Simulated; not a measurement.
Unnamed-code run on LaTiGe (P4/nmm, 6 atoms in the cell): self-consistent single point.

Computed with PBEsol, PAW files made with PBE (plane waves; the unnamed code).

```yaml
crystal:
  lattice:
    - [4.25051, 0.00000, 0.00000]
    - [0.00000, 4.25051, 0.00000]
    - [0.00000, 0.00000, 8.46260]
  atoms:
    - { symbol: La, position: [0.00000, 0.50000, 0.34988] }
    - { symbol: La, position: [0.50000, 0.00000, 0.65012] }
    - { symbol: Ti, position: [0.50000, 0.50000, 0.00000], spin: 1.0 }
    - { symbol: Ti, position: [0.00000, 0.00000, 0.00000], spin: 1.0 }
    - { symbol: Ge, position: [0.50000, 0.00000, 0.21227] }
    - { symbol: Ge, position: [0.00000, 0.50000, 0.78773] }
```
(The spins are starting values, not results.)

Reference input (self-consistent single point, DFT, PBEsol, plane waves, PAW files made with PBE): basis.ecutwfc = 30.9 Ry; kpoints.mp_grid.grid = 6 6 3; hamiltonian.xc = pbesol; hamiltonian.pseudopotentials = {kind: paw} (the program's default PAW files); magnetization.spin_polarized = true; scf.occupations.method = methfessel_paxton; scf.occupations.width = 0.0147 Ry. This run's input differs from it in these lines:

Unnamed-code input:
```diff
@@ -13,3 +13,3 @@
 basis:
-  ecutwfc: 30.9 Ry
+  ecutwfc: 18.4 Ry
 kpoints:
```

Log, with long lists cut:

```
SCF iter   1: F=—  HF=-25781.321359 eV  |F-HF|=—  |Δ(HF+E_count)|=         —  Δρ=5.14e-2 (↑5.14e-2 ↓2.35e-2)  dr2=3.07e1  dr2_m=4.47e-1  M=0.849 μB ∫|m|=0.952 μB  β_m=0.30  ethr=3.10e-3  ⟨swp⟩=5.8  Hψ=6408  notcnv=0
Mixer restart at iter 1: flushing history
all-band conjugate gradients solve this SCF's bands
preconditioner: auto → Kerker (q_TF=auto, 2.417 Å⁻¹)
spin=Collinear: Kerker preconditioning applied to the charge; magnetization (m = ρ↑ − ρ↓) channel mixes plain (no charge-response kernel on spin).
   [... lines left out ...]
SCF iter  24: F=—  HF=-25778.556554 eV  |F-HF|=—  |Δ(HF+E_count)|=   1.60e-5  S|Δr|=    0.00e0  Δρ=1.99e-6 (↑1.99e-6 ↓1.13e-6)  dr2=2.71e-8  dr2_m=1.68e-9  M=0.633 μB ∫|m|=1.579 μB  β_m=0.96  ethr=1.35e-10  ⟨swp⟩=18.5  Hψ=12915  notcnv=0
SCF iter  25: F=-25778.556554 eV  HF=-25778.556554 eV  |F-HF|=1.10e-8  |Δ(HF+E_count)|=   6.27e-8  S|Δr|=    0.00e0  Δρ=1.20e-6 (↑1.20e-6 ↓5.69e-7)  dr2=1.47e-8  dr2_m=5.61e-10  M=0.636 μB ∫|m|=1.576 μB  ethr=3.67e-11  ⟨swp⟩=6.3  Hψ=7229  notcnv=0
SCF 1 converged in 25 iterations: F = -25778.556554 eV  dr2 = 1.47e-8
Stability not checked (fill_not_monotonic)
Magnetization: 0.6359 μB (37.3180 up, 36.6820 down)
Absolute magnetization: 1.5767 μB (∫|ρ↑−ρ↓|, with the PAW one-centre terms)
Spin contamination: 0.3436 ħ² per cell (⟨S²⟩ above its minimum at these occupations)
Per-site moments (μB) at R_I (Å): [(-0.08252921584864896, 1.3296045678617094), (-0.0825292158486491, 1.3296045678617094), (0.417686665176766, 1.147877073277156), (0.417686665176766, 1.147877073277156), (-0.0038991954897456323, 1.147877073277156), [...]
Free energy (F): -25778.556554 eV
Internal energy: -25778.566324 eV  (E = F + TS)
   [... lines left out ...]
Fermi energy:    10.566277 eV
   [... lines left out ...]
  atom   6  Ge    -0.00000000     0.00000000     0.07639086
--- Stress (GPa, compression-positive) ---
       -8.134787      -0.000000       0.000000
       -0.000000      -8.134787      -0.000000
        0.000000      -0.000000      -7.989482
  P = ⅓ Tr σ = -8.0864 GPa (-80.864 kbar)
  The stress holds the Pulay correction. Without it, at fixed plane waves, as pw.x and ABINIT print it: P = -26.1175 GPa
```

The run converged in 25 iterations. Against the reference run the free energy rises by 424 meV/atom, the pressure stays near -8.09 GPa while the zz stress (positive for compression) goes from -8.45 to -7.99 GPa, the largest force goes from 0.635 to 0.673 eV/Å and the size of the net moment moves little (0.10 to 0.11 μB/atom).

The starting cell comes from a database of computed structures (which also holds hypothetical and non-ambient phases and stackings), without a prior relaxation at this level. Its lattice was rescaled by a random factor within 2.5 % of one. The magnetic order is the one reached from the typed start; others were not searched systematically. The unnamed code's pressure includes its estimate of the finite-basis (Pulay) stress. Without the estimate this run gives -26.12 GPa. The cutoff lies below the one recommended for these files.
